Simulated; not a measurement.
**Sr: response to strain**

Take Sr in the fcc (Cu type) structure (space group Fm-3m, No. 225) as the base.

```xyz
1
Lattice="0.0000 3.0499 3.0499 3.0499 0.0000 3.0499 3.0499 3.0499 0.0000" Properties=species:S:1:pos:R:3 pbc="T T T"
Sr     0.0000     0.0000     0.0000
```

Cartesian axes are those of the cell as printed.

Strains are applied to the cell and any free atomic positions relax; under biaxial strain the out-of-plane vector relaxes too; under stress the whole cell relaxes.

Calculations: r2SCAN (PAW; 500 eV plane waves; spin-orbit coupling left out).

```tsv
variant	volume per atom	space group
base	56.74 Å³	Fm-3m (No. 225)
biaxial strain −0.45 %, plane normal [001], relaxed out of plane	56.60 Å³	I4/mmm (No. 139)
biaxial strain +2.37 %, plane normal [111], relaxed out of plane	58.77 Å³	R-3m (No. 166)
isotropic strain −4.65 %	49.19 Å³	Fm-3m (No. 225)
isotropic strain −4.41 %	49.56 Å³	Fm-3m (No. 225)
isotropic strain +2.51 %	61.12 Å³	Fm-3m (No. 225)
isotropic strain +3.93 %	63.70 Å³	Fm-3m (No. 225)
uniaxial strain ε_zz = −2.05 %	55.58 Å³	I4/mmm (No. 139)
uniaxial stress, 3 GPa compression along x	52.88 Å³	I4/mmm (No. 139)
uniaxial stress, 8 GPa compression along z	48.26 Å³	I4/mmm (No. 139)
```

Stability under load was not tested beyond the relaxation. Under uniaxial stress, 3 GPa compression along x and uniaxial stress, 8 GPa compression along z the cell changed shape so far that it is another structure.
